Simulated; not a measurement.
Base system: Pd in the fcc (Cu type) structure (space group Fm-3m, No. 225; a = 3.945 Å; relaxed with 0.1 eV smearing). Axes: x, y, z lie along the cube axes.

All numbers come from an electronic-structure code, PBE, PAW, cutoff 420 eV, no SOC.

Base values:

The shortest interatomic distance is 279.0 pm.

Now apply this change: tensor shear ε_xy = +0.29 % (engineering shear γ = 0.0058), atoms relaxed at fixed cell.

### Question
Predict the new stress and shortest interatomic distance.

### Answer
The stress (xx, yy, zz, yz, xz, xy; compression positive) comes out as (0.0, 0.0, 0.0, 0.0, 0.0, -0.4) GPa; the shortest interatomic distance shrinks by 0.8 pm (279.0 pm → 278.2 pm).

The cells carry an imposed strain or load. Whether these cells are dynamically stable was not tested. The final runs are not spin-polarised.
